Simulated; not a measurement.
Take CuI in the zinc blende structure (space group F-43m, No. 216) as the base.

Space group F-43m (No. 216); a = b = c = 6.021 Å, α = β = γ = 90.00°

```
atom  site  symmetry       x       y       z
----  ----  --------  ------  ------  ------
I       4c      -43m  0.2500  0.2500  0.2500
Cu      4a      -43m  0.0000  0.0000  0.0000
```
(The calculation used a cell of 2 atoms; values per cell refer to that cell.)

The other end (x = 1) is CuCl in the zinc blende structure (space group F-43m, No. 216): 19.22 Å³/atom, gap 0.96 eV.

All numbers come from r2SCAN, PAW, 500 eV (without spin-orbit coupling), earlier PAW set.

One thing is altered: a fraction x = 0.25 of the I sites is given to Cl, ordered in a cell of 8 atoms (starting symmetry P-43m) and fully relaxed.

Starting cell:

```yaml
crystal:
  lattice:
    - [-5.86870, 0.00000, 0.00000]
    - [0.00000, -5.86870, 0.00000]
    - [0.00000, 0.00000, 5.86870]
  atoms:
    - { symbol: I, position: [0.25000, 0.25000, 0.75000] }
    - { symbol: Cl, position: [0.75000, 0.25000, 0.25000] }
    - { symbol: I, position: [0.25000, 0.75000, 0.25000] }
    - { symbol: I, position: [0.75000, 0.75000, 0.75000] }
    - { symbol: Cu, position: [0.00000, 0.00000, 0.00000] }
    - { symbol: Cu, position: [0.50000, 0.00000, 0.50000] }
    - { symbol: Cu, position: [0.00000, 0.50000, 0.50000] }
    - { symbol: Cu, position: [0.50000, 0.50000, 0.00000] }
```

Question: What happens to the mean first-shell distances?

Answer: The mean first-shell distances amounts to I–Cu 2.595 Å (end compound 2.607 Å), Cl–Cu 2.388 Å (end compound 2.320 Å).

These are small ordered cells, not random alloys; other orderings at the same x differ. With I present, leaving out spin-orbit coupling can change the band edges. Whether these cells are dynamically stable was not tested. No Hubbard U is applied. All final runs are without spin polarisation.
